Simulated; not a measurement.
A dielectric-response calculation of MgI2 (P-3m1, 3 atoms in the cell) with the program.

Level of theory: PBE (plane waves, PAW).

```yaml
crystal:
  lattice:
    - [2.08537, -3.61198, 0.00000]
    - [2.08537, 3.61198, 0.00000]
    - [0.00000, 0.00000, 6.89430]
  atoms:
    - { symbol: Mg, position: [0.00000, 0.00000, 0.00000] }
    - { symbol: I, position: [0.33333, 0.66667, 0.24200] }
    - { symbol: I, position: [0.66667, 0.33333, 0.75800] }
```

Reference input (self-consistent single point, DFT, PBE, plane waves, default PAW files): basis.ecutwfc = 420 eV; kpoints.mp_grid.grid = 7 7 4; hamiltonian.xc = pbe; hamiltonian.pseudopotentials = {kind: paw} (the program's default PAW files); scf.occupations.method = fermi_dirac; scf.occupations.width = 0.01 eV. This run's input differs from it in these lines:

Input:
```diff
@@ -11,3 +11,3 @@
 basis:
-  ecutwfc: 420.0
+  ecutwfc: 250.0
 kpoints:
@@ -21,8 +21,4 @@
   occupations:
-    method: fermi_dirac
-    width: 0.01
-output:
-  forces: true
-  eigenvalues: true
-  stress: true
+    method: fixed
+dielectric: {}
```

Output, abridged:

```
SCF iter   1: F=—  HF=-16950.698108 eV  |F-HF|=—  |Δ(HF+E_count)|=         —  Δρ=7.49e-3  dr2=2.23e-2  ethr=1.77e-3  ⟨swp⟩=5.2  Hψ=6996  notcnv=0  defer=170
all-band conjugate gradients solve this SCF's bands
preconditioner: auto → Resta (q_TF=auto, 2.364 Å⁻¹)
SCF iter   2: F=—  HF=-16950.669895 eV  |F-HF|=—  |Δ(HF+E_count)|=   2.82e-2  Δρ=2.89e-3  dr2=2.28e-3  ethr=5.07e-5  ⟨swp⟩=2.0  Hψ=3480  notcnv=0  defer=180
   [... lines left out ...]
SCF iter   6: F=—  HF=-16950.669076 eV  |F-HF|=—  |Δ(HF+E_count)|=   2.08e-6  Δρ=6.96e-6  dr2=5.01e-8  ethr=1.34e-9  ⟨swp⟩=2.0  Hψ=2645  notcnv=0  defer=129
SCF iter   7: F=—  HF=-16950.669076 eV  |F-HF|=—  |Δ(HF+E_count)|=   1.06e-7  Δρ=1.81e-6  dr2=4.75e-9  ethr=1.14e-10  ⟨swp⟩=2.0  Hψ=2689  notcnv=0  defer=129
SCF iter   8: F=—  HF=-16950.669076 eV  |F-HF|=—  |Δ(HF+E_count)|=   1.67e-8  Δρ=4.86e-7  dr2=4.39e-10  ethr=1.08e-11  ⟨swp⟩=3.0  Hψ=2971  notcnv=0  defer=129
SCF iter   9: F=-16950.669076 eV  HF=-16950.669076 eV  |F-HF|=1.82e-11  |Δ(HF+E_count)|=   1.89e-9  Δρ=1.09e-7  dr2=1.86e-11  ethr=1.00e-12  ⟨swp⟩=9.9  Hψ=6585  notcnv=0
SCF 1 converged in 9 iterations: F = -16950.669076 eV  dr2 = 1.86e-11
DFPT response loops at Γ: preconditioner auto → Resta (q_TF=auto, 2.364 Å⁻¹)  ε∞=4.1 (no band partly filled) …
── the response to a field inside a basis, on 8×8×4 k-points: an SCF that follows is theirs, and a resumed run solves both again ──
Crystal: 3 atoms, lattice volume = 103.860 Å³
Bands: 23, of which v1, the nominal top of the filled ones, is band 22 counted from 1 (21 counted from 0)
k-points: 72 of 256 (irreducible under 4 space group operations)
Initial density: handed on by an earlier stage of this run
Initial wavefunctions: pseudopotential atomic-orbital guess (no wavefunctions were taken with the density)
   [... lines left out ...]
Free energy (F): -16950.669076 eV
Fermi energy:    4.765925 eV
   [... lines left out ...]
        -0.00000    0.00000   -0.78150
    site 2:
        -1.25638    0.00000   -0.00000
        -0.00000   -1.25638    0.00000
        -0.00000   -0.00000   -0.78150
  Z* charge neutrality: 1.410e-2 e pre-enforcement
  solved inside a basis spanned on kpoints, on 8×8×4 k-points, its susceptibility summed on 12×12×6: ε∞ is read to err by 1.4e-2, Z* by 3.8e-2 e (field_mesh …
```

The ground state converged in 9 iterations; with the second SCF, on the response's own k-points, the run took 15 in all.

Summary of the result:
```
Property                                                                                                      Value
----------------------------------------------------------------------------------------  -------------------------
Free energy E − TS (on the zero of these files)                                                      -16950.6691 eV
Top of the valence band (on the code's own zero)                                                            4.77 eV
Gap on the k-point mesh                                                                                     3.54 eV
ε∞ at this k-point mesh, which may be far from converged in small-gap cells (xx, yy, zz)           4.44, 4.44, 3.89
Born charges at this mesh (mean of the diagonal, e)                                       Mg 2.20, I -1.10, I -1.10
```

The starting cell has typed, rounded lattice constants, without a prior relaxation at this level. Its lattice was rescaled by up to half a per cent. Spin-orbit coupling is off. The cutoff lies below the one recommended for these files.

Cost on one core of a shared machine: roughly 3 min.
